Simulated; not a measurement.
Bulk modulus (GPa) of solids drawn from the class of intermetallic compounds, at two levels: PBE (plane waves, PAW), and r²SCAN0 (plane waves, PAW).

```json
[
 {"solid": "L1₂ (Cu3Au-type) Ni3Fe", "PBE": "195", "r²SCAN0": "192", "shift (%)": "-1.5"},
 {"solid": "CsCl-type PdIn", "PBE": "109", "r²SCAN0": "142", "shift (%)": "+30"},
 {"solid": "fluorite AuAl2", "PBE": "105", "r²SCAN0": "125", "shift (%)": "+19.0"},
 {"solid": "L1₂ (Cu3Au-type) Al3Sc", "PBE": "86.6", "r²SCAN0": "97.9", "shift (%)": "+13.0"},
 {"solid": "L1₂ (Cu3Au-type) Ni3Al", "PBE": "182", "r²SCAN0": "191", "shift (%)": "+4.9"},
 {"solid": "fluorite PtAl2", "PBE": "129", "r²SCAN0": "148", "shift (%)": "+14.7"}
]
```

The shifts run from -1.5 % to +30 %, with a median of +13.9 %.

Of 6 rows, r²SCAN0 is the larger in 5 and the smaller in 1.

The program's runs of these crystals have no spin polarisation, but for L1₂ (Cu3Au-type) Ni3Fe, L1₂ (Cu3Au-type) Ni3Al. Meta-GGAs and exact exchange favour moments, which can bear on L1₂ (Cu3Au-type) Ni3Fe, L1₂ (Cu3Au-type) Ni3Al.

Density-functional runs with spin start from parallel moments for L1₂ (Cu3Au-type) Ni3Fe, parallel moments for L1₂ (Cu3Au-type) Ni3Al.

Spin–orbit coupling is left out, also for the solids with elements from indium on (CsCl-type PdIn, fluorite AuAl2, fluorite PtAl2); its size isn't shown.

Exact exchange on metals is sensitive to the k mesh. The r²SCAN0 runs used 8×8×8 k-points, the PBE runs 14×14×14 to 18×18×18, so the smallest shifts, such as the -1.5 % of Ni3Fe, may owe their size or sign to the mesh.

Each level is taken at its own relaxed cell. The program's density-functional and Hartree–Fock values are scalar-relativistic unless marked +SOC, with PAW data made under PBE.
